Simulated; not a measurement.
Fermi-surface figures of metals: Pt (Pm-3m) under several functionals (unnamed code without spin-orbit coupling). The PBE cell:

```cif
data_Pt
_chemical_formula_sum 'Pt1'
_space_group_name_H-M_alt 'Pm-3m'
_space_group_IT_number 221
_space_group_name_Hall '-P 4 2 3'
_cell_length_a 2.62334
_cell_length_b 2.62334
_cell_length_c 2.62334
_cell_angle_alpha 90.000
_cell_angle_beta 90.000
_cell_angle_gamma 90.000
loop_
_atom_site_label
_atom_site_type_symbol
_atom_site_symmetry_multiplicity
_atom_site_Wyckoff_symbol
_atom_site_fract_x
_atom_site_fract_y
_atom_site_fract_z
_atom_site_occupancy
Pt1 Pt 1 a 0.00000 0.00000 0.00000 1
```

```json
[
 {"Functional": "PBE", "cell relaxed with": "PBE", "volume (Å³/atom)": "18.05", "density of states at the Fermi level per atom": "1.40 states/eV", "Drude plasma energy": "11.4 eV", "root-mean-square Fermi velocity": "8.0 ×10⁵ m/s", "resistivity times mean free path": "3.6 ×10⁻¹⁶ Ω·m²"},
 {"Functional": "r2SCAN", "cell relaxed with": "PBEsol", "volume (Å³/atom)": "17.30", "density of states at the Fermi level per atom": "…", "Drude plasma energy": "…", "root-mean-square Fermi velocity": "…", "resistivity times mean free path": "…"}
]
```

Problem. Given the cheaper levels, estimate the r2SCAN row.

Solution. 
- r2SCAN, density of states at the Fermi level per atom: 1.26 states/eV
- r2SCAN, Drude plasma energy: 12.0 eV
- r2SCAN, root-mean-square Fermi velocity: 8.7 ×10⁵ m/s
- r2SCAN, resistivity times mean free path: 3.6 ×10⁻¹⁶ Ω·m²

For the density of states at the Fermi level per atom, PBE gives 1.40 states/eV and r2SCAN 1.26 states/eV: PBE lies 12 % above.

The PBE and r2SCAN rows stand on cells whose volumes differ by 4.3 %, so the difference holds the effect of the cell as well as that of the functional.

Metals at this level; values at 300 K, both spins, means over directions. As a rough test of the mesh, the Fermi surface's area from every second k point differs by up to 3 %. The product of resistivity and mean free path takes one path for all states. Spin-orbit coupling is left out.

Pt (Pm-3m) is not the form stable at room temperature and pressure; it is a metastable, high-pressure, high- or low-temperature or hypothetical form.
